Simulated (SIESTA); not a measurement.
Worked example: self-consistent single point of CaIr2 (R3m, 6 atoms in the cell) in SIESTA.

Method of the run: GGA PBEsol, numerical atomic orbitals TZP, PseudoDojo PBEsol standard norm-conserving potentials (rewritten from UPF to PSML) run with SIESTA.

```
CaIr2
1.0
    0.00000     3.79002     3.79002
    3.79002     0.00000     3.79002
    3.79002     3.79002     0.00000
Ca Ir
2 4
Direct
  0.25381   0.25381   0.25381
  0.00000   0.00000   0.00000
  0.62500   0.62500   0.62500
  0.12500   0.62500   0.62500
  0.62500   0.62500   0.12500
  0.62500   0.12500   0.62500
```

Reference input (self-consistent single point, DFT, GGA PBEsol, numerical atomic orbitals TZP, PseudoDojo PBEsol standard norm-conserving potentials (rewritten from UPF to PSML)): XC.functional = GGA; XC.authors = PBEsol; potentials = PseudoDojo PBEsol standard; PAO.BasisSize = TZP; PAO.EnergyShift = 0.01 Ry; MeshCutoff = 350 Ry; kgrid.MonkhorstPack = 4 4 4; OccupationFunction = FD; ElectronicTemperature = 0.1 eV; MaxSCFIterations = 150; SCF.Mixer.Method = Pulay; SCF.Mixer.Weight = 0.25. This run's input differs from it in these lines:

```diff
@@ -32,8 +32,8 @@
 %block kgrid.MonkhorstPack
-    4   0   0  0.0
-    0   4   0  0.0
-    0   0   4  0.0
+    7   0   0  0.0
+    0   7   0  0.0
+    0   0   7  0.0
 %endblock kgrid.MonkhorstPack
 OccupationFunction           FD
-ElectronicTemperature        0.1 eV
+ElectronicTemperature        1.0 eV
```

The program printed (abridged):

```
        iscf     Eharris(eV)        E_KS(eV)     FreeEng(eV)     dDmax    Ef(eV) dHmax(eV)
   scf:    1   -14520.521060   -14567.889111   -14582.053107  5.728372 -1.076543 16.032684
   scf:    2   -14602.816494   -14591.072261   -14605.278949  2.430279 -2.836431  3.584916
   scf:    3   -14592.517505   -14592.026992   -14606.225240  0.325384 -3.198880  1.567518
   scf:    4   -14591.997453   -14592.032671   -14606.347458  0.119334 -3.209751  0.483099
   scf:    5   -14592.004372   -14592.021994   -14606.357638  0.017179 -3.204442  0.077410
   [... 3 lines left out ...]
   scf:    9   -14592.000860   -14592.001015   -14606.358851  0.000396 -3.198602  0.005864
   scf:   10   -14592.001538   -14592.001277   -14606.358853  0.000690 -3.199497  0.001240
   scf:   11   -14592.001389   -14592.001333   -14606.358853  0.000172 -3.199724  0.000011
   scf:   12   -14592.001331   -14592.001332   -14606.358853  0.000001 -3.199727  0.000005
SCF Convergence by DM+H criterion
max |DM_out - DM_in|         :     0.0000012759
max |H_out - H_in|      (eV) :     0.0000049238
SCF cycle converged after 12 iterations

Using DM_out to compute the final energy and forces

siesta: E_KS(eV) =           -14592.0013

siesta: E_KS - E_eggbox =    -14592.0013

siesta: Atomic forces (eV/Ang):
     1   -0.270760   -0.270760   -0.270760
     2    0.070935    0.070935    0.070935
     3    0.002826    0.002826    0.002826
     4    0.104469    0.046127    0.046127
     5    0.046127    0.046127    0.104469
     6    0.046127    0.104469    0.046127
   Tot   -0.000276   -0.000276   -0.000276
   Max    0.270760
   Res    0.124847    sqrt( Sum f_i^2 / 3N )
   Max    0.270760    constrained

   [... lines left out ...]
siesta: FreeEng =    -14606.358853
siesta: Cell volume =        108.881257 Ang**3
siesta:         109.67242796        105.98746392  kBar
   [... lines left out ...]

             -0.068  -0.083  -0.068  -0.084   0.039   0.039  -0.042   0.047

             -0.046

mulliken: Qtot =       88.000

Mulliken Atomic Populations:
Atom #   charge [q] valence [e]  Species
     1     0.257128    9.742872  Ca
     2     0.258581    9.741419  Ca
     3    -0.141173   17.141173  Ir
     4    -0.124846   17.124846  Ir
     5    -0.124846   17.124846  Ir
     6    -0.124846   17.124846  Ir
 Total    -0.000000
```

The run converged in 12 iterations. Against the reference run the free energy falls by 1.30 eV/atom, the pressure goes from -1.52 to 10.97 GPa and the largest force goes from 0.459 to 0.469 eV/Å.

The starting cell comes from a database of computed structures (which also holds hypothetical and non-ambient phases and stackings), without a prior relaxation at this level. Its lattice was rescaled by up to half a per cent. One Ca atom was moved a little off its site on purpose, which lowers the symmetry of the cubic Laves phase to R3m. Spin polarisation is off. Values carry the incompleteness of an atom-centred basis. The pressure of about 11 GPa comes mainly from the electronic temperature of 1.0 eV, far above a usual smearing, and doesn't show that the cell is compressed: at 0.1 eV the same cell has -1.52 GPa. The free energy falls because the electronic entropy term outweighs a rise in the internal energy, which also comes from the high electronic temperature.

Cost on one core of a shared machine: roughly 90 s.
